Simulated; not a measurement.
```yaml
crystal:
  lattice:
    - [4.33532, -4.34758, -4.35782]
    - [4.36843, 4.35678, 4.38174]
    - [4.35921, -4.33803, 4.37217]
  atoms:
    - { symbol: Ta, position: [0.75239, 0.00779, 0.74823] }
    - { symbol: Ta, position: [0.75088, 0.25421, 0.99611] }
    - { symbol: Al, position: [0.49760, 0.99963, 0.49951] }
    - { symbol: Ta, position: [0.75003, 0.50229, 0.24771] }
    - { symbol: Al, position: [0.49955, 0.25206, 0.73571] }
    - { symbol: Ta, position: [0.75321, 0.74372, 0.49902] }
    - { symbol: Ta, position: [0.25439, 0.99869, 0.24693] }
    - { symbol: Ta, position: [0.50915, 0.50109, 0.99597] }
    - { symbol: Al, position: [0.25659, 0.25855, 0.50141] }
    - { symbol: Al, position: [0.47833, 0.73655, 0.27283] }
    - { symbol: Al, position: [0.25273, 0.49737, 0.74248] }
    - { symbol: Ta, position: [0.99942, 0.99885, 0.99978] }
    - { symbol: Al, position: [0.00659, 0.25602, 0.25284] }
    - { symbol: Ta, position: [0.24787, 0.76006, 0.99559] }
    - { symbol: Al, position: [0.00652, 0.49126, 0.49888] }
    - { symbol: Ta, position: [0.99281, 0.74728, 0.75545] }
    - { symbol: N, position: [0.74607, 0.48361, 0.73904] }
    - { symbol: N, position: [0.72909, 0.75517, 0.01909] }
    - { symbol: C, position: [0.49810, 0.50353, 0.49921] }
    - { symbol: N, position: [0.74675, 0.00254, 0.25834] }
    - { symbol: N, position: [0.49286, 0.75007, 0.74170] }
    - { symbol: C, position: [0.75400, 0.24824, 0.49495] }
    - { symbol: N, position: [0.25001, 0.49525, 0.25530] }
    - { symbol: C, position: [0.50261, 0.99858, 0.00113] }
    - { symbol: C, position: [0.24530, 0.74166, 0.50907] }
    - { symbol: C, position: [0.49524, 0.24690, 0.25800] }
    - { symbol: C, position: [0.25533, 0.00719, 0.74066] }
    - { symbol: N, position: [0.01288, 0.49083, 0.00022] }
    - { symbol: C, position: [0.99920, 0.73998, 0.25944] }
    - { symbol: C, position: [0.24897, 0.25750, 0.99924] }
    - { symbol: N, position: [0.00906, 0.01751, 0.49343] }
    - { symbol: C, position: [0.00647, 0.25600, 0.74270] }
```

The numbers are results of PBE (plane waves to 420 eV, PAW), not measurements. No spin–orbit coupling; the runs are not spin-polarised. Its k-point mesh 5×5×5, Fermi–Dirac width 0.05 eV.

Question: Work out from the relaxed cell above the composition and order of this alloy, its volume per atom and its bond lengths.

Answer: A 32-atom cell of (Ta,Al)(N,C) started in the rock salt structure, site fractions Ta 0.562, Al 0.438, N 0.438, C 0.562, short-range order -0.06 among the nearest mixed sites of the first mixed sublattice (0 is random, a negative value favours unlike neighbours), space group P1 at the end.
The volume per atom comes out as 10.32 Å³. The C–Ta bonds (within 1.22 times the sum of covalent radii) comes out as 2.186 Å on average, from 2.136 to 2.253 (28), the N–Ta bonds (within 1.22 times the sum of covalent radii) comes out as 2.229 Å on average, from 2.142 to 2.337 (26) and the Al–C bonds (within 1.22 times the sum of covalent radii) is 2.148 Å on average, from 2.071 to 2.270 (26). The Al–N bonds (within 1.22 times the sum of covalent radii) comes out as 2.138 Å on average, from 2.094 to 2.264 (16). The relaxed cell keeps the rock salt coordination: each metal atom has six N or C neighbours, and each N or C atom six metal neighbours.
